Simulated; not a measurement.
Consider a periodic stack without vacuum, fcc Al (1 1 1) on alpha Ga2O3 (0 0 1) (film strained to the substrate, faces as cut): substrate slab Ga12O18, film Al12, surface cells [[1, 0], [0, 1]] and [[1, -2], [1, 1]], film strained by +2.2 and +2.2 %, faces Ga/Ga and Al/Al as cut (like faces can put a slab off its formula). Its start:

```yaml
crystal:
  lattice:
    - [5.05783, 0.00000, 0.00831]
    - [-2.52892, 4.38021, -0.06638]
    - [1.30548, 1.10246, 23.67003]
  atoms:
    - { symbol: Ga, position: [0.90061, 0.89665, 0.22948] }
    - { symbol: Ga, position: [0.60699, 0.24291, 0.12943] }
    - { symbol: Ga, position: [0.24275, 0.57003, 0.20294] }
    - { symbol: Ga, position: [0.54673, 0.22225, 0.29851] }
    - { symbol: O, position: [0.62055, 0.90653, 0.16800] }
    - { symbol: O, position: [0.23900, 0.22131, 0.16852] }
    - { symbol: O, position: [0.52551, 0.56082, 0.26453] }
    - { symbol: O, position: [0.22463, 0.86304, 0.26346] }
    - { symbol: O, position: [0.92101, 0.25595, 0.26348] }
    - { symbol: O, position: [0.91555, 0.60313, 0.16862] }
    - { symbol: Ga, position: [0.50141, 0.20253, 0.42000] }
    - { symbol: Ga, position: [0.20457, 0.55167, 0.32445] }
    - { symbol: Ga, position: [0.84638, 0.87187, 0.39360] }
    - { symbol: Ga, position: [0.15541, 0.53143, 0.49251] }
    - { symbol: O, position: [0.22251, 0.21196, 0.35963] }
    - { symbol: O, position: [0.82769, 0.51601, 0.35834] }
    - { symbol: O, position: [0.12053, 0.85936, 0.45450] }
    - { symbol: O, position: [0.82761, 0.18226, 0.45439] }
    - { symbol: O, position: [0.52448, 0.56238, 0.45500] }
    - { symbol: O, position: [0.52474, 0.90947, 0.35958] }
    - { symbol: Ga, position: [0.27288, 0.61264, 0.04075] }
    - { symbol: Ga, position: [0.79290, 0.86394, 0.51331] }
    - { symbol: Ga, position: [0.39264, 0.14730, 0.58233] }
    - { symbol: Ga, position: [0.95065, 0.93313, 0.11035] }
    - { symbol: O, position: [0.76872, 0.53931, 0.56412] }
    - { symbol: O, position: [0.42134, 0.83337, 0.54578] }
    - { symbol: O, position: [0.93561, 0.26871, 0.07626] }
    - { symbol: O, position: [0.64775, 0.61514, 0.06214] }
    - { symbol: O, position: [0.31189, 0.96407, 0.07564] }
    - { symbol: O, position: [0.10229, 0.21001, 0.54757] }
    - { symbol: Al, position: [0.08486, 0.23634, 0.67004] }
    - { symbol: Al, position: [0.84945, 0.61790, 0.63940] }
    - { symbol: Al, position: [0.46114, 0.86524, 0.67009] }
    - { symbol: Al, position: [0.08938, 0.57818, 0.76435] }
    - { symbol: Al, position: [0.75502, 0.89301, 0.76569] }
    - { symbol: Al, position: [0.42275, 0.24082, 0.75932] }
    - { symbol: Al, position: [0.04137, 0.87758, 0.86152] }
    - { symbol: Al, position: [0.71998, 0.22816, 0.85478] }
    - { symbol: Al, position: [0.38831, 0.55746, 0.86370] }
    - { symbol: Al, position: [0.99947, 0.22616, 0.95334] }
    - { symbol: Al, position: [0.75619, 0.59862, 0.98611] }
    - { symbol: Al, position: [0.38315, 0.98847, 0.95311] }
```

The start was prepared with a machine-learned potential, and the result is one local minimum, with the in-plane cell held and forces under 0.04 eV/Å; the film can end far from its bulk form.

The numbers are results of PBE (plane waves to 420 eV, PAW), not measurements. Spin–orbit coupling is left out; the runs are not spin-polarised; PBE gaps are too small against experiment. Its k-point mesh 6×6×1, Fermi–Dirac width 0.05 eV.

Problem. Predict the relaxed interface.

Solution. The interface area is 22.2 Å² and the period comes out as 23.86 Å. The gaps between the outermost planes at the two interfaces is 1.59 and 1.60 Å. The Al–Ga contacts across the interfaces within 1.22 times the sum of covalent radii is 6, mean 2.76 Å and the Al–O contacts across the interfaces within 1.22 times the sum of covalent radii is 2, mean 1.87 Å.
